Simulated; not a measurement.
**Al2O3: point defects**

Consider a 20-atom supercell of Al₂O₃ in the corundum structure (space group R-3c, No. 167) at its relaxed geometry.

```xyz
20
Lattice="4.7732 0.0000 0.0000 0.0000 5.5116 4.3378 0.0000 -2.7558 4.3378" Properties=species:S:1:pos:R:3 pbc="T T T"
Al     0.0000     0.0000     4.5811
Al     2.3866     4.1337     4.5811
Al     0.0000     0.0000     1.9256
Al     2.3866     1.3779     6.2634
Al     0.0000     2.7558     4.0945
Al     2.3866    -1.3779     4.0945
Al     0.0000     2.7558     6.7500
Al     2.3866     1.3779     2.4122
O      3.8465     1.3779     7.5911
O      1.4599     0.0000     3.2533
O      4.0432     1.2643     3.2533
O      1.6566     2.6422     7.5911
O      1.6566     2.8694     3.2533
O      4.0432    -1.2643     3.2533
O      0.9267     1.3779     1.0844
O      3.3133     2.7558     5.4222
O      0.7299     1.4915     5.4222
O      3.1165     0.1136     1.0844
O      3.1165    -0.1136     5.4222
O      0.7299     4.0201     5.4222
```

One neutral defect a cell, atoms relaxed at fixed cell.

Method: Kohn–Sham DFT with the PBEsol functional, run with PAW and 420 eV plane waves, no spin-orbit coupling, earlier PAW set.

| change | pressure | gap of the supercell | largest displacement of a host atom from its site in the perfect cell | total moment of the cell |
|---|---|---|---|---|
| perfect supercell | 0.0 GPa | 6.04 eV | – | – |
| Cr on a Al site, unshaken start | 3.8 GPa | 2.44 eV | 0.06 Å | 3.0 μB |
| Zn on a Al site | 5.8 GPa | zero | 0.13 Å | 1.0 μB |
| B on a Al site | -1.6 GPa | 5.17 eV | 0.28 Å | 0.0 μB |
| O on a Al site (antisite) | … | … | … | 1.0 μB |

Complete the table.


- O on a Al site (antisite), pressure: 6.9 GPa
- O on a Al site (antisite), gap of the supercell: 0.21 eV
- O on a Al site (antisite), largest displacement of a host atom from its site in the perfect cell: 0.31 Å

In so small a cell the defect repeats every few ångströms: this is an ordered compound, not a dilute defect. A case with no gap was solved on a k-mesh chosen for an insulator, which is coarse for it. The Cr cell started from the perfect crystal's sites, with no symmetry left to hold it (P1); the other defects started slightly shaken. The starting moment died away for B on a Al site, which has the same valence as Al; the O antisite kept a moment. No Hubbard U is applied and the magnetic state is the run's own (Al7CrO12 magnetic); small cells can't hold the antiferromagnetic order that many such compounds have, so gaps and moments can be off. The gap of the O antisite cell lies within one spin channel.
